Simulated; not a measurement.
The slab is C(111) 1x1 surface, 12 top atoms, 3 bilayers, bottom bilayer H-capped and fixed, every top atom capped by H; cell 7.5 x 8.7 Å; about 5 Å thick over the host's atoms, 36 atoms held. Level of theory: PBE-D3(BJ) (plane waves to 420 eV, PAW). k mesh 2 x 1 x 1. The slab states were run without spin polarisation. A thicker slab, a larger cell or a denser mesh can move such energies by a tenth of an eV or more. No zero-point or entropy terms are included. Each state was relaxed from one prepared geometry.

One GeCl4 a cell is brought to C(111):H. Relaxed result near the molecule:

```csv
atom,x (Å),y (Å),z (Å)
H(15),1.260,2.172,7.817
H(30),-0.001,4.355,7.817
H(31),1.255,6.531,7.816
H(47),3.772,2.172,7.815
Ge(a0),2.103,4.040,11.277
Cl(a1),3.855,3.020,10.584
Cl(a2),2.130,6.055,10.555
Cl(a3),2.082,4.045,13.416
Cl(a4),0.346,3.049,10.554
```

What is the adsorption energy against the free GeCl4 and the slab before, and how much of it is dispersion?

-0.40 eV (negative: bound); the D3 term gives -0.44 eV of it. Its closest contacts to the rest of the cell: Cl(a1)...H(47) 2.90 Å, Cl(a2)...H(31) 2.91 Å, Cl(a4)...H(15) 3.02 Å.
